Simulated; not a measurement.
Band offsets of Ge less Si at a (110) junction, both in the diamond structure on the lattice of Ge, plain interfaces, from a (Si)8/(Ge)4 superlattice relaxed at PBE. Every level ran on that geometry; hybrids on coarser meshes. PBE makes the lattice of Ge too large, which narrows Ge's direct gap and lowers its conduction edge, so the conduction offsets and the type of alignment needn't hold at the measured lattice.

Levels used, each named beside its values: PBE (plane waves to 420 eV, PAW); HSE06 (plane waves to 420 eV, PAW); HSE06 with spin-orbit coupling (plane waves to 420 eV, PAW). Geometries and values that name no level are of the first. Values not marked SOC have no spin–orbit coupling; PBE gaps are too small against experiment. Its k-point mesh 8×6×2, Fermi–Dirac width 0.01 eV. HSE06 ran on meshes of its own (5×4×5, 4×3×1, 4×3×5, 4×3×4); its edges and gaps are taken over the mesh and over extra points off it, mostly where PBE has its edges.

```
level      valence offset (eV)  conduction offset (eV)  alignment
---------  -------------------  ----------------------  ---------
HSE06                    +0.37                   -0.16          –
HSE06+SOC                +0.46                   -0.15     type I
```

Why is there no PBE row?

PBE closes the gap, or all but closes it, in a layer or in the superlattice, so band counts don't tell its edges and its line-up can't be trusted.
